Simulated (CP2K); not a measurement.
A self-consistent single point of the (001) slab of SrO (cut from a parent of space group no. 225; 4 atoms in the cell) with CP2K.

Computed with CP2K with PBEsol, GPW, DZVP-MOLOPT-SR-GTH basis, GTH-PBE potentials (GTH_POTENTIALS).

```
CELL_PARAMETERS angstrom
      3.63043     0.00000     0.00000
     -3.63043     3.63043     0.00000
      0.00000     0.00000    16.56719
ATOMIC_POSITIONS crystal
  O  0.00000 0.50000 0.57748
  O  0.00000 0.00000 0.42252
  Sr 0.00000 0.00000 0.57748
  Sr 0.00000 0.50000 0.42252
```

Reference input (self-consistent single point, DFT PBEsol, GPW, DZVP-MOLOPT-SR-GTH basis, GTH-PBE potentials (GTH_POTENTIALS)): CUTOFF = 500 Ry; REL_CUTOFF = 60 Ry; SMEAR/METHOD = FERMI_DIRAC; ELECTRONIC_TEMPERATURE = 580.23 K; KPOINTS/SCHEME = MONKHORST-PACK 4 4 1; GAMMA_CENTERED = T; XC_FUNCTIONAL = PBE:PBESOL; O/BASIS_SET = DZVP-MOLOPT-SR-GTH-q6; O/POTENTIAL = GTH-PBE-q6; Sr/BASIS_SET = DZVP-MOLOPT-SR-GTH-q10; Sr/POTENTIAL = GTH-PBE-q10; METHOD = GPW. This run's input differs from it in these lines:

```diff
@@ -16,3 +16,3 @@
     &MGRID
-      CUTOFF 500
+      CUTOFF 750
       REL_CUTOFF 60
```

Output (repeated stretches shortened):

```
 SCF WAVEFUNCTION OPTIMIZATION

  Step     Update method      Time    Convergence         Total energy    Change
     1 NoMix/Diag. 0.30E+00      -     2.17047709       -93.6868079082 -9.37E+01
     2 Broy./Diag. 0.30E+00      -     0.36509105       -90.0085708814  3.68E+00
     3 Broy./Diag. 0.30E+00      -     0.03892630       -93.5137046036 -3.51E+00
     4 Broy./Diag. 0.30E+00      -     0.02563932       -93.3084611228  2.05E-01
     5 Broy./Diag. 0.30E+00      -     0.02601384       -93.2163709284  9.21E-02
     6 Broy./Diag. 0.30E+00      -     0.01416355       -93.4991359155 -2.83E-01
   [... 8 lines left out ...]
    15 Broy./Diag. 0.30E+00      -     0.00004759       -93.5031850419 -1.71E-04
    16 Broy./Diag. 0.30E+00      -     0.00001270       -93.5032718390 -8.68E-05
    17 Broy./Diag. 0.30E+00      -     0.00000812       -93.5032957221 -2.39E-05
    18 Broy./Diag. 0.30E+00      -     0.00000079       -93.5033046135 -8.89E-06
  *** SCF run converged in    18 steps ***

  Overlap energy of the core charge distribution:               0.00000000000000
  Self energy of the core charge distribution:               -200.59191073044698
  Core Hamiltonian energy:                                     49.24234918229682
  Hartree energy:                                              73.49151763627818
  Exchange-correlation energy:                                -15.64526070160161
  Electronic entropic energy:                                  -0.00000000000012
  Fermi energy:                                                 0.03026772901034

  Total energy:                                               -93.50330461347373
  Total energy (extrapolated to T->0):                        -93.50330461347367

                     Mulliken Population Analysis

   [... lines left out ...]

 STRESS| Analytical stress tensor [bar]
 STRESS|                        x                   y                   z
 STRESS|      x       -1.95846142826E+04  -6.96881657534E+00   4.26147231989E-10
 STRESS|      y       -6.96881657534E+00  -1.95979776485E+04  -1.39786903364E-09
 STRESS|      z        4.26147231989E-10  -1.39786903364E-09  -1.10576193457E+04
 STRESS| 1/3 Trace                                            -1.67467370922E+04
```

The run converged in 18 iterations. Against the reference run the free energy stays essentially unchanged (within 1 meV/atom), the largest force goes from 0.612 to 0.665 eV/Å and the gap on the mesh hardly changes (2.587 to 2.588 eV).

The starting cell has typed, rounded lattice constants, without a prior relaxation at this level. The slab is cut from that crystal, and its faces are unrelaxed. Its lattice was rescaled by up to half a per cent. Spin polarisation is off, though cut faces can carry moments; a gap of a slab can lie between surface states. Values carry the incompleteness of an atom-centred basis. The potentials were made for another functional than the one used.

Cost on one core of a shared machine: roughly 40 s.
